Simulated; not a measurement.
Base system: SnSe2 in the CdI2 type structure (space group P-3m1, No. 164; a = 3.8258 Å, c = 6.2309 Å; layered, stacked along the Cartesian z axis). Axes: x lies along a and z along c of the hexagonal cell.

Calculations: r2SCAN+rVV10/PAW, scalar-relativistic without spin-orbit coupling. The conduction band edge is the lowest level found on a 10×10×6 Γ-centred mesh; the true minimum can lie between mesh points, so the gaps are upper bounds and their change is approximate.

Before the change:

| Quantity | Value |
|---|---|
| Band gap | 0.94 eV |
| Gap character | indirect, K–Γ (71 % along) → k = (0, -1/2, 1/3) in the run's primitive reciprocal basis |

Perturbation: uniaxial stress, 0.5 GPa compression along z; all other stress components relax to zero.

How does this affect the band gap?

The band gap falls by roughly 0.09 eV (0.94 eV → 0.85 eV, as sampled on the mesh).

What does the calculation give for the energy relative to the base after the change?

The energy goes up by 0.7 meV/atom.

What happens to the strain response?

The strain response (xx, yy, zz) is (+0.17, +0.17, −1.74) %.

Beyond what the load breaks, stability against distortions was not tested.
